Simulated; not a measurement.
1T (CdI2-type) CaI2, treated with PBE-D3(BJ) (plane waves, PAW).

Settings: plane-wave cutoff 500 eV, scalar-relativistic PAW data made under PBE.

Computed at the level's own relaxed cell.

**Question.** Estimate the volume per atom, equilibrium lattice constant a and lattice parameter c that the calculation returns.

**Answer.** 
- volume per atom: 39.27 Å³/atom
- equilibrium lattice constant a: 4.434 Å
- lattice parameter c: 6.918 Å

Spin–orbit coupling is not included.

The computed numbers hold no vibrational or temperature effects.

Computing time: very roughly 60 core-seconds.

The program is a quantum-chemistry and plane-wave code.
